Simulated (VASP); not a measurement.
**Pd: transverse stress against strain**

Pd (fcc, Fm-3m, 14.510 Å³/atom at rest, cube axes along x, y and z) under a strain ε along a cube axis (axis z), the other axes held. PBEsol in VASP (plane waves, PAW), 480 eV, 20×20×20 Γ-centred mesh, Methfessel-Paxton smearing 0.10 eV; the one atom of the primitive cell is held in place by symmetry, so there are no ions to relax. Stress is positive for a compressed cell.

Here s stands for strain and y for stress xx.

| strain (%) | stress xx (GPa) |
|---|---|
| -3.00 | ? |
| -1.50 | 3.03 |
| -1.00 | 2.02 |
| -0.50 | 1.04 |
| 0.00 | 0.10 |
| 0.50 | -0.81 |
| 1.00 | -1.67 |
| 1.50 | -2.50 |

Fit y of the 7 rows that show it with a straight line. Means: s 0, y 0.173. About the means, the sum of products is -12.910 and the sum of squares of s is 7.0000; the slope is their ratio. Least squares gives y = 0.173 - 1.8443·s. Residuals (row less fit): 0.091, 0.003, -0.055, -0.073, -0.061, 0.001, 0.093; standard error 0.076 (degrees of freedom: 5). The slope gives the elastic constant C12 = 184 ± 3 GPa.

Q: Estimate the missing y (s = -3.00); what did the run itself give?

A: y = 0.173 - 1.8443 × (-3.0) = 5.706 GPa. The calculation gives 6.36 GPa, 0.654 GPa above the prediction (7.4 % of the range of y in the table once this row is filled in). The row lies outside the fitted rows, so this is an extrapolation. From the scatter of the fitted rows alone, a prediction at this place has a standard error of 0.119 GPa, so the miss is 5.5 times that.

One order more, fitted to all 13 runs of the series, follows each within 0.02, so the miss is the next term of a smooth law. In a metal these values are sensitive to mesh and smearing; energies are taken to zero smearing, stresses follow the free energy. Rows are the converged runs of the series near zero and its far end; series whose fitted rows scatter by over a few per cent of the range, as at a crossing or softening among them, aren't shown in this form. Most that stay on the fit to the last digits aren't either.
